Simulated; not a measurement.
Start from ZnS in the zinc blende structure (space group F-43m, No. 216; a = 5.443 Å). Axes: x, y, z lie along the cube axes.

Now apply this change: biaxial strain +3.39 %, plane normal [001], relaxed out of plane (Cartesian); in-plane vectors clamped, the third vector and the atoms free.

Levels (PAW): PBE (420 eV, scalar-relativistic without spin-orbit coupling); HSE06 (420 eV, no SOC).

The geometry is relaxed with PBE.

PBE band gap: 1.74 eV

Problem. What does HSE06 give at this geometry for the band gap?

Solution. The band gap grows by 1.20 eV (1.74 eV → 2.94 eV).

Single points use the geometry relaxed with PBE. Stability against distortions was not tested.
